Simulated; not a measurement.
Structure of amorphous germanium oxide (Ge₂₀O₄₀) (periodic cell):

```yaml
crystal:
  lattice:
    - [9.97507, -0.35836, 0.09802]
    - [-0.35836, 9.92699, 0.33763]
    - [0.09802, 0.33763, 10.10704]
  atoms:
    - { symbol: Ge, position: [0.25331, 0.33700, 0.21031] }
    - { symbol: Ge, position: [0.03847, 0.99599, 0.92121] }
    - { symbol: Ge, position: [0.38964, 0.58200, 0.39325] }
    - { symbol: Ge, position: [0.07251, 0.47061, 0.95594] }
    - { symbol: Ge, position: [0.76271, 0.39796, 0.30450] }
    - { symbol: Ge, position: [0.34437, 0.88469, 0.48422] }
    - { symbol: Ge, position: [0.56361, 0.07030, 0.39087] }
    - { symbol: Ge, position: [0.53977, 0.33545, 0.84941] }
    - { symbol: Ge, position: [0.80301, 0.62213, 0.56472] }
    - { symbol: Ge, position: [0.61140, 0.87746, 0.63653] }
    - { symbol: Ge, position: [0.73556, 0.86657, 0.94028] }
    - { symbol: Ge, position: [0.49936, 0.79059, 0.19211] }
    - { symbol: Ge, position: [0.12509, 0.05315, 0.61821] }
    - { symbol: Ge, position: [0.18358, 0.74666, 0.08309] }
    - { symbol: Ge, position: [0.56913, 0.36876, 0.53758] }
    - { symbol: Ge, position: [0.21295, 0.26570, 0.81619] }
    - { symbol: Ge, position: [0.56187, 0.24304, 0.13543] }
    - { symbol: Ge, position: [0.00327, 0.59887, 0.34318] }
    - { symbol: Ge, position: [0.79057, 0.55004, 0.87017] }
    - { symbol: Ge, position: [0.02239, 0.27874, 0.41360] }
    - { symbol: O, position: [0.12820, 0.37898, 0.09708] }
    - { symbol: O, position: [0.53567, 0.64462, 0.29604] }
    - { symbol: O, position: [0.36631, 0.34321, 0.87062] }
    - { symbol: O, position: [0.10795, 0.71233, 0.24261] }
    - { symbol: O, position: [0.60209, 0.26493, 0.40916] }
    - { symbol: O, position: [0.38521, 0.24595, 0.15509] }
    - { symbol: O, position: [0.36108, 0.75522, 0.08973] }
    - { symbol: O, position: [0.86623, 0.26207, 0.33264] }
    - { symbol: O, position: [0.89410, 0.44984, 0.96910] }
    - { symbol: O, position: [0.71913, 0.47911, 0.47531] }
    - { symbol: O, position: [0.67249, 0.71570, 0.61314] }
    - { symbol: O, position: [0.00253, 0.16119, 0.55277] }
    - { symbol: O, position: [0.13304, 0.64200, 0.95636] }
    - { symbol: O, position: [0.12141, 0.41236, 0.80100] }
    - { symbol: O, position: [0.62430, 0.10335, 0.22365] }
    - { symbol: O, position: [0.40453, 0.06877, 0.46974] }
    - { symbol: O, position: [0.05373, 0.45511, 0.44299] }
    - { symbol: O, position: [0.93075, 0.70129, 0.46114] }
    - { symbol: O, position: [0.67730, 0.99355, 0.50453] }
    - { symbol: O, position: [0.43654, 0.84286, 0.63272] }
    - { symbol: O, position: [0.59584, 0.21460, 0.96739] }
    - { symbol: O, position: [0.65209, 0.92753, 0.79717] }
    - { symbol: O, position: [0.11256, 0.16188, 0.93481] }
    - { symbol: O, position: [0.17475, 0.92653, 0.51846] }
    - { symbol: O, position: [0.85816, 0.53481, 0.70742] }
    - { symbol: O, position: [0.04221, 0.95421, 0.75350] }
    - { symbol: O, position: [0.63698, 0.84699, 0.08830] }
    - { symbol: O, position: [0.24996, 0.17352, 0.67842] }
    - { symbol: O, position: [0.14290, 0.91013, 0.03158] }
    - { symbol: O, position: [0.16222, 0.22408, 0.32751] }
    - { symbol: O, position: [0.29208, 0.70713, 0.45002] }
    - { symbol: O, position: [0.61640, 0.49826, 0.87631] }
    - { symbol: O, position: [0.86850, 0.54192, 0.24464] }
    - { symbol: O, position: [0.43075, 0.46740, 0.52909] }
    - { symbol: O, position: [0.29699, 0.49337, 0.27510] }
    - { symbol: O, position: [0.65071, 0.39782, 0.17120] }
    - { symbol: O, position: [0.86832, 0.98554, 0.97741] }
    - { symbol: O, position: [0.81573, 0.71720, 0.91503] }
    - { symbol: O, position: [0.59127, 0.28584, 0.69192] }
    - { symbol: O, position: [0.46547, 0.90077, 0.32141] }
```

Methods: PBE, scalar-relativistic without spin-orbit coupling; r2SCAN, scalar-relativistic without spin-orbit coupling. Neutral PBE cell, which sets geometry, pressure and energy: sampling: a 2×2×2 Γ-centred mesh; Fermi-Dirac width 0.02 eV; no spin polarisation.

Preparation: random packing, a CHGNet melt and quench, and a DFT relaxation. O atoms were pushed apart under 1.9 Å during the dynamics, to hinder bonds among them. The hot cell started wider than the set density and was brought back towards it in steps. It is the lowest in DFT energy of 2 quenches. It is a model cell: composition and starting density were chosen by hand, and all elements were melted together. No dispersion term was used. A short ab initio anneal came between quench and relaxation. Its density started from a set value of 3.51 and ended at 3.48 g/cm³. The quench (nominally 170 K/ps over its main leg) was far faster than any real one, so the model tends to hold more defects than a real film. A cell of this size samples the disorder only roughly. Volume and shape were free in the relaxation.

### Question
Give the pressure, the energy against reference phases and the spacing of the highest filled and lowest empty levels.

### Answer

```json
{
  "Pressure on a 2×2×2 Γ-centred mesh": "0.01 GPa",
  "Largest force and stress component on that mesh (the relaxation ran on the zone centre alone)": "0.04 eV/Å and 0.0 GPa",
  "Energy relative to quartz-type GeO2 (lowest mix at this level among the phases computed, not always the ambient ones)": "0.083 eV/atom",
  "Level gap on a 2×2×2 Γ-centred mesh (PBE)": "2.35 eV",
  "Level gap at the zone centre (PBE)": "2.35 eV",
  "Level gap at the zone centre (r2SCAN)": "2.93 eV",
  "Distance between the nearest levels spread over more than a fifth of the atoms or a third of the atoms of their main element (six at least) (PBE, zone centre)": "2.94 eV"
}
```

### Question
At PBE and the zone centre, how localised are the states just below and above the Fermi level (participation number: the atoms over which a state spreads)?

### Answer
The highest filled state is spread over 3.1 atoms' worth, largest on O36, with weights by element (charge in smoothed Voronoi cells) O 0.97, Ge 0.03. The lowest empty state is spread over 55.7 atoms' worth, largest on Ge5, with weights by element (charge in smoothed Voronoi cells) O 0.63, Ge 0.37.

At PBE the levels at the filled edge of the gap are localised (band-tail or defect states), and the nearest spread-out levels lie 2.9 eV apart at the zone centre.

Cut-offs for bonds: Ge-Ge 2.81 Å, Ge-O 2.34 Å, O-O 1.58 Å. Two cations that share two anions don't count as bonded, nor two that share one unless they lie closer than Ge-Ge 2.57 Å.

Added carriers, by the program with PBE, scalar-relativistic without spin-orbit coupling on the zone centre alone. Charged cells keep the cell fixed and stand in a uniform background, with no image correction, at a width of 0.01 eV; where the count is odd the moment is locked at 1 μB, unless the neutral cell bore moments. Each starts from the undistorted neutral geometry alone. PBE's self-interaction favours spread-out carriers, so it can miss traps that a hybrid finds.

### Question
What happens at PBE when the cell takes an extra electron and the atoms relax?

### Answer
Relaxation lowers the charged cell by 0.03 eV. The largest moves are O56 0.04 Å, O41 0.04 Å, O54 0.04 Å, O59 0.04 Å. The level that holds the added charge spreads over 55.6 atoms' worth, most on Ge5 (weight 0.03): a carrier spread over the cell. No bond crosses its cut-off with a change of over 0.15 Å. Made neutral again at that geometry, the cell lies +0.03 eV from the neutral start.

### Question
What happens at PBE when the cell takes a hole and the atoms relax?

### Answer
Relaxation lowers the charged cell by 0.31 eV. The largest moves are O36 0.40 Å, O60 0.25 Å, O44 0.18 Å, O40 0.18 Å. The level that was emptied spreads over 2.6 atoms' worth, most on O36 (weight 0.48): a localised (trapped) carrier, which neighbours of that atom can share. Bonds broken: Ge5-O25. Made neutral again at that geometry, the cell lies +1.26 eV from the neutral start (a closed shell was imposed there, with levels 0.30 eV apart, so this is an upper bound).
